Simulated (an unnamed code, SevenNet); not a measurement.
# Rock-salt LaN: bulk modulus by level of theory

No measured value is used here.

```json
[
 {"level (code)": "SevenNet-l3i5", "value (GPa)": "127", "cell (Å³/atom)": "18.69"},
 {"level (code)": "LDA (unnamed code)", "value (GPa)": "136", "cell (Å³/atom)": "17.75"},
 {"level (code)": "PBE (unnamed code)", "value (GPa)": "…", "cell (Å³/atom)": "18.73"},
 {"level (code)": "r²SCAN+SOC (unnamed code)", "value (GPa)": "130", "cell (Å³/atom)": "18.66"},
 {"level (code)": "HSE06 (unnamed code)", "value (GPa)": "135", "cell (Å³/atom)": "18.48"}
]
```

Problem. Some entries are withheld; supply them.

Solution. 
- PBE (unnamed code), value (GPa): 121

Each level is taken at its own relaxed cell. Cutoffs and k meshes differ between the levels. The unnamed code's density-functional and Hartree–Fock values are scalar-relativistic unless marked +SOC, with PAW data made under PBE.

Machine-learned potentials (SevenNet-l3i5) are trained on DFT data: a solid inside that data is no test of them.
